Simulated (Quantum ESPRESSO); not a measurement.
A user runs Quantum ESPRESSO on CsAuI₄O₁₂ (C2, 18 atoms in the cell) and asks whether the run is sound. The aim is a self-consistent single point with DFT, LDA (PZ), plane waves, GBRV 1.5 ultrasoft (LDA) pseudopotentials.

Cell that was meant: a = 7.4767 Å, b = 7.4767 Å, c = 8.5317 Å, α = 107.50°, β = 107.50°, γ = 44.16°.

Part of the input:

```fortran
Au   196.9666  au_lda_v1.uspp.F.UPF
I    126.9045  i_lda_v1.uspp.F.UPF
O     15.9990  o_lda_v1.2.uspp.F.UPF
ATOMIC_POSITIONS {crystal}
Cs    6.92828700    2.54263700    0.00000000
Au    5.54368000    1.56290900    4.03491200
I     3.99667500    0.16173300    1.36597900
I     7.09068400    0.16173300    6.70384600
I     8.09610400   -0.12153800    2.81895100
I     2.99125500   -0.12153800    5.25087400
O     4.82265900    1.67522800    2.19499200
O     6.26470000    1.67522800    5.87483300
O     2.29065300    0.63523800    1.68336500
O     8.79670600    0.63523800    6.38646000
O     1.46111900    0.81512800    7.77124100
O     9.62624000    0.81512800    0.29858400
O     6.80622100   -0.49020100    1.63575400
O     4.28113800   -0.49020100    6.43407100
O     7.52273200   -1.08496300    4.25199100
O     3.56462700   -1.08496300    3.81783400
O     7.42384300    1.57404000    3.36915200
O     3.66351600    1.57404000    4.70067300
K_POINTS {automatic}
4 4 2  0 0 0
CELL_PARAMETERS {angstrom}
```

The program printed (abridged):

```
     G-vector sticks info
     --------------------
     sticks:   dense  smooth     PW     G-vecs:    dense   smooth      PW
   [... lines left out ...]
        k(    1) = (   0.0000000   0.0000000   0.0000000), wk =   0.0625000
        k(    2) = (   0.0000000   0.0000000  -0.4632531), wk =   0.0625000
        k(    3) = (   0.1348952   0.3325023   0.0462902), wk =   0.1250000
   [... 17 lines left out ...]

     Dense  grid:   205069 G-vectors     FFT dimensions: (  81,  81,  96)

     Smooth grid:    72553 G-vectors     FFT dimensions: (  60,  60,  72)

     Initial potential from superposition of free atoms

     starting charge     119.9677, renormalised to     120.0000
     Self-consistent Calculation

     iteration #  1     ecut=    40.00 Ry     beta= 0.70

     total energy              =    -809.53606059 Ry
     estimated scf accuracy    <       8.03465748 Ry

     iteration #  2     ecut=    40.00 Ry     beta= 0.70

     total energy              =    -805.20601598 Ry
     estimated scf accuracy    <      79.04040114 Ry

     iteration #  3     ecut=    40.00 Ry     beta= 0.70

     total energy              =    -812.10247076 Ry
     estimated scf accuracy    <      14.27766117 Ry

   [... 23 blocks of this kind left out ...]

     iteration # 27     ecut=    40.00 Ry     beta= 0.70

     total energy              =    -814.15992369 Ry
     estimated scf accuracy    <          1.6E-10 Ry

     iteration # 28     ecut=    40.00 Ry     beta= 0.70
     End of self-consistent calculation

     the Fermi energy is     6.4856 ev

!    total energy              =    -814.15992369 Ry
     estimated scf accuracy    <          2.2E-11 Ry
     smearing contrib. (-TS)   =      -0.02320556 Ry
     internal energy E=F+TS    =    -814.13671813 Ry

     convergence has been achieved in  28 iterations

     Forces acting on atoms (cartesian axes, Ry/au):

     atom    1 type  1   force =     0.12424429   -0.23704841   -0.35515097
     atom    2 type  2   force =     0.01811970   -0.20011967    0.19766199
     atom    3 type  3   force =     0.71046411    0.33522646    0.24150845
     atom    4 type  3   force =     0.06743696   -0.07876944   -0.02111122
   [... lines left out ...]

     Total force =    20.015577     Total SCF correction =     0.000014

          total   stress  (Ry/bohr**3)                   (kbar)     P=     1085.30
   0.00333692   0.00238969  -0.00135383          490.88      351.54     -199.15
   0.00238969   0.01211545  -0.00424785          351.54     1782.24     -624.88
  -0.00135383  -0.00424785   0.00668080         -199.15     -624.88      982.78

   JOB DONE.
```

Question: Can these results be used? Check the input.

Answer: The run is not sound. The fault is fractional and Cartesian coordinates mixed up. Numbers meant as fractions of the cell vectors were read as lengths, or the reverse, so the atoms sit in the wrong places. To fix it, make label and numbers agree, by changing either. The run converged in 28 iterations without an error; against the sound input the free energy goes up by 6.66 eV/atom, the pressure goes from -2.59 to 108.5 GPa, the largest force goes from 0.684 to 350.3 eV/Å and no clean gap remains on the mesh (levels overlap or are partly filled), against 2.17 eV before.

The sound input it was made from differs as follows (other fixes are possible):
```diff
-ATOMIC_POSITIONS {crystal}
-Cs    6.92828700    2.54263700    0.00000000
-Au    5.54368000    1.56290900    4.03491200
-I     3.99667500    0.16173300    1.36597900
-I     7.09068400    0.16173300    6.70384600
-I     8.09610400   -0.12153800    2.81895100
-I     2.99125500   -0.12153800    5.25087400
-O     4.82265900    1.67522800    2.19499200
-O     6.26470000    1.67522800    5.87483300
-O     2.29065300    0.63523800    1.68336500
-O     8.79670600    0.63523800    6.38646000
-O     1.46111900    0.81512800    7.77124100
-O     9.62624000    0.81512800    0.29858400
-O     6.80622100   -0.49020100    1.63575400
-O     4.28113800   -0.49020100    6.43407100
-O     7.52273200   -1.08496300    4.25199100
-O     3.56462700   -1.08496300    3.81783400
-O     7.42384300    1.57404000    3.36915200
-O     3.66351600    1.57404000    4.70067300
+ATOMIC_POSITIONS {angstrom}
+Cs    6.92828700    2.54263702    0.00000000
+Au    5.54367950    1.56290945    4.03491250
+I     3.99667451    0.16173263    1.36597928
+I     7.09068449    0.16173263    6.70384572
+I     8.09610430   -0.12153839    2.81895127
+I     2.99125470   -0.12153839    5.25087373
+O     4.82265890    1.67522846    2.19499240
+O     6.26470010    1.67522846    5.87483260
+O     2.29065257    0.63523764    1.68336550
+O     8.79670643    0.63523764    6.38645951
+O     1.46111935    0.81512794    7.77124148
+O     9.62623965    0.81512794    0.29858353
+O     6.80622051   -0.49020108    1.63575353
+O     4.28113848   -0.49020108    6.43407147
+O     7.52273188   -1.08496340    4.25199079
+O     3.56462712   -1.08496340    3.81783421
+O     7.42384336    1.57404016    3.36915194
+O     3.66351564    1.57404016    4.70067306
```

With that input, the run converged in 16 iterations: free energy E − TS -11197.0578 eV; top of the valence band (on the code's own zero) 3.76 eV; gap on the k-point mesh 2.17 eV; pressure -2.59 GPa; largest force (vector length) 0.684 eV/Å (DFT, LDA (PZ), plane waves, GBRV 1.5 ultrasoft (LDA) pseudopotentials).

On the sound input: the starting cell comes from a database of published, mostly measured structures (it also holds non-ambient and calculated ones), without a prior relaxation at this level. Its lattice was rescaled by a random factor within 2.5 % of one. Spin-orbit coupling is off.
